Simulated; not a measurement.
Al (fcc), Σ9 (114) [1-10] symmetric tilt. One Na atom replaces one Al atom in a bicrystal of 34 atoms (one solute to 35 Å² of one boundary, a high coverage); atoms relaxed, cell held. Energies count from the site farthest from both boundaries, which lies only 3.9 Å away; negative means that the solute is drawn to the site. The cell is neutral. k-points: Γ-centred 3×11×2 mesh; occupations: Fermi-Dirac, 0.10 eV; spin polarisation not allowed. Spin-orbit coupling is left out.

Sites tried, by distance from the nearest boundary plane (Å): 0.00, 0.00, 1.35, 1.38.

Task: Does Na segregate by the program with PBE, and with what energy at each site?

Result: 0.00 Å: -0.15 eV; 0.00 Å: 0.86 eV; 1.35 Å: 0.59 eV; 1.38 Å: -0.02 eV. The most favoured site tried binds it by 0.15 eV.
